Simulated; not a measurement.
Adsorption energy and surface dipole of F on the 1x1 (101) surface of anatase TiO2 (cut with top plane O), one in a 2x1 cell, started at the site 'top O #2' but bound after relaxation to a surface Ti atom (Ti–F 1.77 Å), worked from the runs' numbers; total energies count from the potentials' own zero.

Calculation: r2SCAN, at the PBE geometry (plane waves to 500 eV, PAW).

Slab: 37 atoms, 9.4 Å thick at the start under the adsorbate (thin: gaps and levels are the slab's own); k 3x4x1, smearing 0.01 eV, dipole-corrected; single point; no symmetry held, on the structure that PBE left; spin-polarised, ending with 1.0 μB a cell, from one hole spread over many of the slab's O atoms, with almost no moment on F; orders that need a larger cell were not tried, no spin-orbit, no U, no dispersion correction. The slab shows no gap on its mesh. The program's check for a lower electronic state was not made.

```json
[
 {"quantity": "slab with the adsorbate", "value": "-44560.197 eV"},
 {"quantity": "clean slab, same cell and mesh", "value": "-43752.576 eV"},
 {"quantity": "reference, ½ F2(g)", "value": "-806.853 eV"},
 {"quantity": "area of the cell", "value": "39.58 Å²"},
 {"quantity": "change of the step from the bottom to the top vacuum level", "value": "1.192 eV"}
]
```

### Question
What is the adsorption energy against this reference?

### Answer
E(slab + adsorbate) − E(slab) − E(reference) = -0.77 eV, so in this state the adsorbate is more stable than in the reference, at a coverage of 2.53 a nm².

### Question
What dipole does adsorption add to the slab along the outward normal (Helmholtz relation, ε₀ = 0.005526 e/(V·Å))?

### Answer
p = −ε₀·A·ΔV = -0.261 e·Å = -1.25 D; its negative end points to the vacuum, which raises the vacuum level.
